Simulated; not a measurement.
Start of a relaxation of zinc blende HgS, (111) cell, strained to BeTe (HgS held in this type, which need not be the stable form; held in plane at the lattice of BeTe):

```yaml
crystal:
  lattice:
    - [4.00496, 0.00000, 0.00000]
    - [-2.00248, 3.46840, 0.00000]
    - [0.00000, 0.00000, 10.84095]
  atoms:
    - { symbol: Hg, position: [0.00000, 0.00000, 0.00000] }
    - { symbol: S, position: [0.00000, 0.00000, 0.25000] }
    - { symbol: Hg, position: [0.33333, 0.66667, 0.33333] }
    - { symbol: S, position: [0.33333, 0.66667, 0.58333] }
    - { symbol: Hg, position: [0.66667, 0.33333, 0.66667] }
    - { symbol: S, position: [0.66667, 0.33333, 0.91667] }
```

Computed with PBE (plane waves to 420 eV, PAW). Spin–orbit coupling is left out. Its k-point mesh 9×9×3, Fermi–Dirac width 0.01 eV.

Held fixed: cell quantities a, b, angles; free forces relaxed under 0.01 eV/Å.

Task: What does it relax into, and how much energy is released?

Result: The energy falls by 0.179 eV, and the end has space group R3m, which the start had and the run cannot lower.

```yaml
crystal:
  lattice:
    - [4.00496, 0.00000, 0.00000]
    - [-2.00248, 3.46840, 0.00000]
    - [0.00000, 0.00000, 10.88879]
  atoms:
    - { symbol: Hg, position: [0.00000, 0.00000, 0.00950] }
    - { symbol: S, position: [0.00000, 0.00000, 0.24050] }
    - { symbol: Hg, position: [0.33333, 0.66667, 0.34284] }
    - { symbol: S, position: [0.33333, 0.66667, 0.57383] }
    - { symbol: Hg, position: [0.66667, 0.33333, 0.67617] }
    - { symbol: S, position: [0.66667, 0.33333, 0.90716] }
```
